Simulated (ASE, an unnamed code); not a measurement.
One thermal frame of CoSi2 (fluorite type), cell Co32Si64, started from the crystal [in the CHGNet run: it stayed crystalline; mean temperature 1226 K (target 1200 K); density 4.73 g/cm³, volume +5 % from the start crystal's], 1200 K, computed in the unnamed code (plane waves, PAW) at several levels on the same positions and k-sampling (one point, (1/4, 1/4, 1/4)); no spin polarisation or spin-orbit coupling.

The frame comes from MD with CHGNet (ASE). The base level is PBE (cutoff 420 eV), whose static pressure on this k-sampling is 1.7 GPa. On the run's last frame a denser k-mesh moved the forces by 0.035 eV/Å rms, the static pressure by -0.01 GPa and the free energy by 2 meV/atom, which is about how far such values are converged. CHGNet's forces on these frames are only 0.67 times the DFT ones, so the atoms are displaced more than DFT's own dynamics would at this temperature. That check is the base level's. Differences between levels on one k-sampling err less than the absolute values. Cutoffs of the other levels: 500 eV for r2SCAN, the files' default (420 eV for most) otherwise. Volume per atom 13.47 Å³.

| level | static pressure less the base's (GPa) | rms force change from the base (eV/Å) | cost |
|---|---|---|---|
| PBE | 0 | 0 | (base) |
| r2SCAN | (withheld) | (withheld) | roughly 5 core-minutes |

Q: Fill in the missing entries.

A: 
- r2SCAN, static pressure less the base's (GPa): -4.3
- r2SCAN, rms force change from the base (eV/Å): 0.07

The unnamed code is an electronic-structure program.
